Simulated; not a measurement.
Step 8 of a relaxation of a melt-quenched model of amorphous Si₂₄O₄₈Mg. It is a model cell: composition and starting density were chosen by hand, and all elements were melted together.

```
CELL_PARAMETERS angstrom
     10.25217     0.00000     0.00000
      0.00000    10.25217     0.00000
      0.00000     0.00000    10.25217
ATOMIC_POSITIONS crystal
  Si 0.89979 0.85238 0.13381
  Si 0.90902 0.11588 0.46259
  Si 0.55701 0.61603 0.05886
  Si 0.28209 0.00032 0.78253
  Si 0.77288 0.13309 0.71103
  Si 0.64366 0.65550 0.78271
  Si 0.09579 0.48532 0.82657
  Si 0.64152 0.01385 0.13718
  Si 0.92273 0.63251 0.63851
  Si 0.31646 0.45999 0.36877
  Si 0.59616 0.48109 0.31329
  Si 0.23373 0.25241 0.19560
  Si 0.36664 0.70369 0.30283
  Si 0.99041 0.31323 0.04488
  Si 0.51222 0.87138 0.92781
  Si 0.50585 0.47601 0.57955
  Si 0.30503 0.87161 0.50911
  Si 0.77465 0.25617 0.22732
  Si 0.36155 0.40803 0.95504
  Si 0.36717 0.99070 0.27413
  Si 0.94786 0.34519 0.63037
  Si 0.49080 0.22605 0.74513
  Si 0.98982 0.04773 0.90310
  Si 0.02489 0.83802 0.42214
  O  0.86184 0.16090 0.31739
  O  0.17699 0.80447 0.43699
  O  0.78433 0.08553 0.55836
  O  0.24185 0.32094 0.33798
  O  0.64790 0.56970 0.18416
  O  0.35692 0.48219 0.52395
  O  0.60781 0.52731 0.46609
  O  0.00774 0.45660 0.96588
  O  0.82389 0.28659 0.71335
  O  0.97881 0.82555 0.27153
  O  0.98373 0.20457 0.93513
  O  0.99085 0.23898 0.52276
  O  0.46429 0.32156 0.87060
  O  0.91264 0.48833 0.56907
  O  0.88688 0.71899 0.05826
  O  0.13331 0.02528 0.83561
  O  0.23034 0.58377 0.32273
  O  0.78331 0.66289 0.71048
  O  0.07816 0.26187 0.16161
  O  0.69015 0.16601 0.13164
  O  0.66530 0.58939 0.93334
  O  0.28093 0.10270 0.19956
  O  0.51093 0.76565 0.04696
  O  0.30109 0.31415 0.06562
  O  0.31196 0.85068 0.22682
  O  0.34485 0.00645 0.43195
  O  0.75978 0.91770 0.18027
  O  0.45200 0.42658 0.28637
  O  0.52133 0.32177 0.62154
  O  0.62127 0.13365 0.75879
  O  0.43438 0.52495 0.02823
  O  0.41051 0.76215 0.46747
  O  0.59943 0.98972 0.98555
  O  0.58060 0.80052 0.80179
  O  0.03375 0.61654 0.75853
  O  0.85327 0.35525 0.12037
  O  0.52333 0.00693 0.24158
  O  0.36768 0.92695 0.89517
  O  0.26652 0.90190 0.65954
  O  0.94885 0.74577 0.53167
  O  0.69444 0.35596 0.31495
  O  0.07199 0.36428 0.72830
  O  0.86705 0.03595 0.79861
  O  0.97055 0.95983 0.03247
  O  0.53480 0.56889 0.70629
  O  0.24729 0.48121 0.86789
  O  0.00384 0.99202 0.45811
  O  0.36337 0.12990 0.73343
  Mg 0.84061 0.54803 0.04207
```

The numbers are results of PBE, scalar-relativistic without spin-orbit coupling (plane waves to 420 eV, PAW), not measurements. Sampling: the zone centre alone; Fermi-Dirac width 0.02 eV; no spin polarisation.

Problem. Give the forces on the atoms.

Solution. 
```json
[
 {"atom": "Si1", "Fx": "0.14", "Fy": "-0.08", "Fz": "-0.05"},
 {"atom": "Si2", "Fx": "-0.12", "Fy": "0.16", "Fz": "-0.01"},
 {"atom": "Si3", "Fx": "-0.25", "Fy": "0.14", "Fz": "0.19"},
 {"atom": "Si4", "Fx": "-0.14", "Fy": "-0.07", "Fz": "-0.15"},
 {"atom": "Si5", "Fx": "0.02", "Fy": "-0.04", "Fz": "0.01"},
 {"atom": "Si6", "Fx": "-0.14", "Fy": "0.05", "Fz": "-0.09"},
 {"atom": "Si7", "Fx": "-0.19", "Fy": "0.08", "Fz": "0.05"},
 {"atom": "Si8", "Fx": "0.16", "Fy": "0.02", "Fz": "0.03"},
 {"atom": "Si9", "Fx": "-0.05", "Fy": "0.07", "Fz": "0.05"},
 {"atom": "Si10", "Fx": "-0.31", "Fy": "-0.49", "Fz": "0.27"},
 {"atom": "Si11", "Fx": "0.18", "Fy": "0.28", "Fz": "0.06"},
 {"atom": "Si12", "Fx": "0.01", "Fy": "-0.51", "Fz": "0.02"},
 {"atom": "Si13", "Fx": "0.08", "Fy": "0.88", "Fz": "0.17"},
 {"atom": "Si14", "Fx": "-0.17", "Fy": "0.09", "Fz": "-0.20"},
 {"atom": "Si15", "Fx": "0.00", "Fy": "0.23", "Fz": "-0.07"},
 {"atom": "Si16", "Fx": "-0.04", "Fy": "0.11", "Fz": "0.19"},
 {"atom": "Si17", "Fx": "-0.36", "Fy": "-0.22", "Fz": "-0.48"},
 {"atom": "Si18", "Fx": "-0.05", "Fy": "-0.06", "Fz": "-0.09"},
 {"atom": "Si19", "Fx": "-0.09", "Fy": "-0.22", "Fz": "-0.10"},
 {"atom": "Si20", "Fx": "-0.12", "Fy": "0.13", "Fz": "-0.17"},
 {"atom": "Si21", "Fx": "0.00", "Fy": "-0.02", "Fz": "0.06"},
 {"atom": "Si22", "Fx": "0.02", "Fy": "-0.18", "Fz": "-0.07"},
 {"atom": "Si23", "Fx": "0.04", "Fy": "-0.12", "Fz": "-0.28"},
 {"atom": "Si24", "Fx": "-0.22", "Fy": "0.07", "Fz": "-0.14"},
 {"atom": "O25", "Fx": "0.11", "Fy": "0.05", "Fz": "-0.05"},
 {"atom": "O26", "Fx": "-0.64", "Fy": "0.62", "Fz": "0.88"},
 {"atom": "O27", "Fx": "-0.07", "Fy": "0.02", "Fz": "-0.02"},
 {"atom": "O28", "Fx": "0.07", "Fy": "0.39", "Fz": "0.15"},
 {"atom": "O29", "Fx": "0.40", "Fy": "-0.28", "Fz": "-0.06"},
 {"atom": "O30", "Fx": "-0.19", "Fy": "-0.20", "Fz": "-0.24"},
 {"atom": "O31", "Fx": "0.02", "Fy": "0.00", "Fz": "-0.08"},
 {"atom": "O32", "Fx": "0.25", "Fy": "-0.15", "Fz": "-0.06"},
 {"atom": "O33", "Fx": "0.02", "Fy": "0.00", "Fz": "0.06"},
 {"atom": "O34", "Fx": "-0.10", "Fy": "-0.08", "Fz": "-0.02"},
 {"atom": "O35", "Fx": "-0.14", "Fy": "-0.22", "Fz": "0.08"},
 {"atom": "O36", "Fx": "0.04", "Fy": "0.05", "Fz": "-0.18"},
 {"atom": "O37", "Fx": "-0.09", "Fy": "0.07", "Fz": "-0.02"},
 {"atom": "O38", "Fx": "-0.01", "Fy": "0.01", "Fz": "0.02"},
 {"atom": "O39", "Fx": "-0.04", "Fy": "0.10", "Fz": "0.00"},
 {"atom": "O40", "Fx": "0.07", "Fy": "0.09", "Fz": "0.11"},
 {"atom": "O41", "Fx": "1.15", "Fy": "0.77", "Fz": "-0.45"},
 {"atom": "O42", "Fx": "0.03", "Fy": "-0.06", "Fz": "0.16"},
 {"atom": "O43", "Fx": "0.24", "Fy": "0.17", "Fz": "0.19"},
 {"atom": "O44", "Fx": "-0.09", "Fy": "0.01", "Fz": "-0.13"},
 {"atom": "O45", "Fx": "0.11", "Fy": "0.04", "Fz": "0.08"},
 {"atom": "O46", "Fx": "0.18", "Fy": "-0.01", "Fz": "0.09"},
 {"atom": "O47", "Fx": "0.11", "Fy": "-0.12", "Fz": "-0.10"},
 {"atom": "O48", "Fx": "-0.17", "Fy": "0.22", "Fz": "0.03"},
 {"atom": "O49", "Fx": "0.42", "Fy": "-1.23", "Fz": "0.38"},
 {"atom": "O50", "Fx": "0.01", "Fy": "0.36", "Fz": "0.19"},
 {"atom": "O51", "Fx": "-0.11", "Fy": "0.07", "Fz": "-0.07"},
 {"atom": "O52", "Fx": "-0.18", "Fy": "-0.49", "Fz": "0.00"},
 {"atom": "O53", "Fx": "0.08", "Fy": "0.06", "Fz": "-0.04"},
 {"atom": "O54", "Fx": "0.00", "Fy": "0.09", "Fz": "0.06"},
 {"atom": "O55", "Fx": "0.19", "Fy": "0.03", "Fz": "-0.02"},
 {"atom": "O56", "Fx": "-0.03", "Fy": "-0.50", "Fz": "-0.72"},
 {"atom": "O57", "Fx": "-0.07", "Fy": "-0.01", "Fz": "0.06"},
 {"atom": "O58", "Fx": "0.09", "Fy": "0.04", "Fz": "0.07"},
 {"atom": "O59", "Fx": "0.07", "Fy": "0.01", "Fz": "-0.07"},
 {"atom": "O60", "Fx": "0.05", "Fy": "0.01", "Fz": "-0.03"},
 {"atom": "O61", "Fx": "-0.22", "Fy": "0.02", "Fz": "-0.03"},
 {"atom": "O62", "Fx": "0.00", "Fy": "-0.15", "Fz": "-0.03"},
 {"atom": "O63", "Fx": "0.29", "Fy": "-0.09", "Fz": "-0.08"},
 {"atom": "O64", "Fx": "-0.06", "Fy": "-0.14", "Fz": "-0.06"},
 {"atom": "O65", "Fx": "0.06", "Fy": "0.10", "Fz": "0.09"},
 {"atom": "O66", "Fx": "0.04", "Fy": "-0.03", "Fz": "-0.05"},
 {"atom": "O67", "Fx": "0.03", "Fy": "0.04", "Fz": "0.04"},
 {"atom": "O68", "Fx": "0.02", "Fy": "0.10", "Fz": "0.17"},
 {"atom": "O69", "Fx": "0.12", "Fy": "-0.23", "Fz": "0.00"},
 {"atom": "O70", "Fx": "0.17", "Fy": "-0.03", "Fz": "0.07"},
 {"atom": "O71", "Fx": "-0.03", "Fy": "-0.06", "Fz": "0.17"},
 {"atom": "O72", "Fx": "-0.15", "Fy": "0.16", "Fz": "0.12"},
 {"atom": "Mg73", "Fx": "-0.50", "Fy": "0.05", "Fz": "0.13"}
]
```
(forces in eV/Å)
